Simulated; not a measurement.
Functionals compared on F on the (111) surface of silicon (2x2 Si adatom at T4; a constructed slab, bottom: 4 F on 4 bottom sites), one in a cell of 52 Å², started at the site 'top Si #2', in the program (plane waves, PAW). The structure was relaxed with PBE; the other rows are single points on it, each with its references at the same level. Cutoff 420 eV (500 eV for r2SCAN).

Model: 38-atom slab, 13.0 Å thick at the start with caps and adatoms under the adsorbate (thin: gaps and levels are the slab's own), 3x3x1 mesh, Fermi-Dirac 0.01 eV, dipole correction, 20 atoms held, the rest relaxed; start symmetry kept, larger cells not searched; spin-polarised, ending with about 1.0 μB a cell; orders that need a larger cell were not tried, no spin-orbit, no U, no dispersion correction. At the end it is bonded to Si. In PBE it is, or lies within 0.03 eV of, the lowest of the starts that converged. These notes are the PBE run's. r2SCAN: The program's check for a lower electronic state was not made. Adsorption energies are against ½ F2(g). A negative adsorption energy means that the adsorbate is more stable on the surface than in its reference.

| functional | adsorption energy (eV) | gap of the slab on its k-mesh (eV) | highest filled level below the top vacuum level (eV) | magnetic moment of the cell (μB) |
|---|---|---|---|---|
| PBE | -4.43 | 0.23 | 4.76 | 1.00 |
| RPBE | -4.33 | 0.28 | 4.71 | 1.00 |
| r2SCAN | [?] | [?] | [?] | 1.00 |

**Question.** Fill in the missing entries.

**Answer.** 
- r2SCAN, adsorption energy (eV): -4.79
- r2SCAN, gap of the slab on its k-mesh (eV): 0.42
- r2SCAN, highest filled level below the top vacuum level (eV): 4.96

The program is an electronic-structure code.
